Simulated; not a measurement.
A bare W wire along [100], 21 atoms a period, relaxed period 3.117 Å, atoms relaxed at each strain.

```csv
strain,energy (meV a period),axial force (nN)
-0.015,+77.4,-5.37
+0.015,+72.0,+4.85
```

Level of theory: PBE (plane waves to 420 eV, PAW). Mesh 1×1×20. No spin polarisation, so a magnetic state wasn't tested. It repeats along c; a and b span vacuum. An idealised model, cut from the bulk lattice. Only distortions within the start's symmetry and period were free. Values not marked SOC lack spin–orbit coupling. Buckling under compression is shut out by symmetry and the short period. Energies are free energies at a Fermi–Dirac width of 0.05 eV, from the unstrained cell.

Largest distance between nuclei across the axis 9.7 Å.

Task: Work out the axial stiffness dF/dε in two ways, and what it means for a modulus.

Result: From the forces: (+4.85 − (-5.37))/0.030 = 341 nN. From the energies: (E₊ + E₋)/(ε² c) = 0.1494 eV/(0.015² × 3.117 Å) = 213.0 eV/Å = 341 nN. The two agree to within 1 %. A modulus needs an area, which is a convention at this size: a disc as wide as the nuclei (9.7 Å) gives 461 GPa, one 2.5 Å wider 292 GPa.
